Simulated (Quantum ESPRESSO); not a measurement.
## Effort and miss along a sweep of ecutwfc: RbSrCO3F (P-6m2, 7 atoms in the cell)

Cell: a = 5.4033 Å, b = 5.4033 Å, c = 4.8911 Å, α = 90.00°, β = 90.00°, γ = 120.00°.

Method of the run: PBEsol, GBRV 1.5 ultrasoft (PBESOL) pseudopotentials (plane waves; Quantum ESPRESSO).

Base settings: ecutwfc = 40 Ry; ecutrho = 200 Ry; occupations = smearing; smearing = gauss; degauss = 0.0036749 Ry; K_POINTS = automatic 5 5 5 0 0 0; conv_thr = 1e-08 Ry.

Misses are taken against the tightest run, 80 Ry (ecutrho: 200 Ry → 400 Ry), which need not be fully converged itself. The energy is the free energy per atom.

The count of work is k-points × plane waves × bands × iterations; it is no time, and leaves out set-up, grids and terms that scale otherwise. Core times come from one kind of shared machine and are given to one figure; runs under 30 s give none.

The starting cell comes from a database of computed structures (which also holds hypothetical and non-ambient phases and stackings), without a prior relaxation at this level. Its lattice was rescaled by a random factor within 2.5 % of one. In the base run, with a pressure of about -4 GPa the cell is away from its equilibrium volume at this level.

The runs (ecutwfc): 16 Ry (ecutrho: 200 Ry → 80 Ry) | 20 Ry (ecutrho: 200 Ry → 100 Ry) | 24 Ry (ecutrho: 200 Ry → 120 Ry) | 28 Ry (ecutrho: 200 Ry → 140 Ry) | 32 Ry (ecutrho: 200 Ry → 160 Ry) | 36 Ry (ecutrho: 200 Ry → 180 Ry) | 40 Ry | 46 Ry (ecutrho: 200 Ry → 230 Ry) | 52 Ry (ecutrho: 200 Ry → 260 Ry) | 60 Ry (ecutrho: 200 Ry → 300 Ry) | 70 Ry (ecutrho: 200 Ry → 350 Ry) | 80 Ry (ecutrho: 200 Ry → 400 Ry).

### Question
Which is the coarsest setting among those run that, with all tighter ones, holds the energy within 20 meV/atom of the reference, and what does it save?

### Answer
36 Ry (ecutrho: 200 Ry → 180 Ry), off by 14 meV/atom; it needs 0.30 of the reference's count of work and about 0.2 of the reference's time.

### Question
Which is the coarsest setting among those run that, with all tighter ones, holds the energy within 2 meV/atom of the reference, and what does it save?

### Answer
60 Ry (ecutrho: 200 Ry → 300 Ry), off by 1.4 meV/atom; its saving against the reference is no more than about a factor of 2 in the count of work.

### Question
What does the step from 16 Ry (ecutrho: 200 Ry → 80 Ry) to 28 Ry (ecutrho: 200 Ry → 140 Ry) buy?

### Answer
It takes the miss in the energy from 5800 to 180 meV/atom, for 2.3 times the count of work.

```tsv
ecutwfc	energy less reference (meV/atom)	pressure less reference (GPa)	largest difference in the force on any atom (eV/Å)	count of work / reference	core time / reference (rough)
16 Ry (ecutrho: 200 Ry → 80 Ry)	5776.54	-141.15	0.299	0.082	–
20 Ry (ecutrho: 200 Ry → 100 Ry)	2013.75	-66.02	1.046	0.11	–
24 Ry (ecutrho: 200 Ry → 120 Ry)	624.02	-26.63	0.408	0.15	–
28 Ry (ecutrho: 200 Ry → 140 Ry)	182.20	-9.75	0.029	0.19	–
32 Ry (ecutrho: 200 Ry → 160 Ry)	48.75	-3.06	0.026	0.25	–
36 Ry (ecutrho: 200 Ry → 180 Ry)	14.09	-0.67	0.029	0.30	0.2
40 Ry	7.51	-0.05	0.018	0.35	0.4
46 Ry (ecutrho: 200 Ry → 230 Ry)	5.38	-0.03	0.009	0.44	0.4
52 Ry (ecutrho: 200 Ry → 260 Ry)	3.15	-0.04	0.000	0.52	0.4
60 Ry (ecutrho: 200 Ry → 300 Ry)	1.41	0.01	0.001	0.65	0.8
70 Ry (ecutrho: 200 Ry → 350 Ry)	0.79	0.04	0.001	0.82	0.8
80 Ry (ecutrho: 200 Ry → 400 Ry)	0.00	0.00	0.000	1.0	1
```
